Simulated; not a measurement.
YN, response to strain

Take YN in the rock salt structure (space group Fm-3m, No. 225) as the base.

```
CELL_PARAMETERS angstrom
      0.00000     2.42806     2.42806
      2.42806     0.00000     2.42806
      2.42806     2.42806     0.00000
ATOMIC_POSITIONS crystal
  Y  0.50000 0.50000 0.50000
  N  0.00000 0.00000 0.00000
```

Cartesian axes are those of the cell as printed.

Strains are applied to the cell and any free atomic positions relax; under stress the whole cell relaxes.

All numbers come from DFT with PBEsol, PAW potentials and a 420 eV plane-wave cutoff, no spin-orbit coupling.

Notes on the quantities. energy relative to the base: free energy F.

| change | band gap | volume per atom | energy relative to the base | pressure |
|---|---|---|---|---|
| base | 0.08 eV | 14.31 Å³ | 0 meV/atom | 0.0 GPa |
| isotropic strain −0.76 % | zero | 13.99 Å³ | +4.1 meV/atom | 4.1 GPa |
| isotropic strain +1.64 % | 0.16 eV | 15.03 Å³ | +18 meV/atom | -7.54 GPa |
| isotropic strain +1.90 % | 0.18 eV | 15.15 Å³ | +23 meV/atom | -8.58 GPa |
| isotropic strain +2.20 % | 0.19 eV | 15.28 Å³ | +31 meV/atom | -9.74 GPa |
| uniaxial strain ε_xx = +3.26 % | 0.07 eV | 14.78 Å³ | +14 meV/atom | -4.78 GPa |
| uniaxial strain ε_yy = −4.08 % | zero | 13.73 Å³ | +31 meV/atom | 8.5 GPa |
| uniaxial strain ε_yy = −0.79 % | zero | 14.20 Å³ | +1.0 meV/atom | 1.4 GPa |
| uniaxial stress, 2 GPa compression along z | zero | 14.26 Å³ | +0.5 meV/atom | – |
| tensor shear ε_xy = +3.59 % | zero | 14.30 Å³ | +29 meV/atom | 0.0 GPa |

A case with no gap was solved on a k-mesh chosen for an insulator, which is coarse for it. Stability under load was not tested beyond the relaxation. The base started in Pnma and relaxed to Fm-3m at this level. The final runs are not spin-polarised. Gaps under 0.05 eV, about the width of the smearing, are given as zero. The zero or small gap of YN can change with the level of theory.
